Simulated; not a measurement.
## A constructed model of the (0001) surface of hcp Mg, a pseudomorphic layer of Ti in the host's stacking (bottom of the slab: a bare face, its two planes held)

The numbers are results of PBE (plane waves to 420 eV, PAW), not measurements.

Set-up: 7 atoms, 15.5 Å thick at the start; mesh 13x13x1; 0.1 eV smearing; dipole correction on; 2 atoms held, the rest relaxed; held to the start's symmetry, so lower structures may exist; no spin, no spin-orbit, no U. It is one candidate, not shown to be the stable structure of the face.

```json
{
 "work_function_of_the_top_face": "4.02 eV",
 "energy_released_by_relaxation": "0.026 eV",
 "cost": "very roughly 2.3 core-minutes"
}
```
